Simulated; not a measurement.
A computed series for PbF2: element substitutions

Base system: PbF₂ in the fluorite structure (space group Fm-3m, No. 225).

```yaml
crystal:
  lattice:
    - [0.00000, 2.94928, 2.94928]
    - [2.94928, 0.00000, 2.94928]
    - [2.94928, 2.94928, 0.00000]
  atoms:
    - { symbol: Pb, position: [0.00000, 0.00000, 0.00000] }
    - { symbol: F, position: [0.75000, 0.75000, 0.75000] }
    - { symbol: F, position: [0.25000, 0.25000, 0.25000] }
```

Each row replaces one element on all its sites; cell and atoms are relaxed.

Method: DFT with PBEsol, PAW potentials and a 420 eV plane-wave cutoff, scalar-relativistic without spin-orbit coupling.

| case | lattice parameter a | band gap |
|---|---|---|
| base | 5.899 Å | 4.31 eV |
| Pb → Bi | 5.887 Å | zero |
| Pb → Ru | 5.200 Å | zero |
| Pb → Ge | 5.454 Å | 3.71 eV |

The magnetic state is the one reached from the starting moments; the real material's order can differ, and small cells can't hold many antiferromagnetic ones. Spin-orbit coupling, missing from the scalar runs, can matter with Pb. No phonon test of stability was made. As relaxed here, BiF2, RuF2 and GeF2 are hypothetical phases, not in the database extracts checked. No Hubbard U is applied, and correlation can decide whether such a compound is a metal. Spin-polarised in the final run: RuF2; the other runs are not. An odd electron count without spin: BiF2.
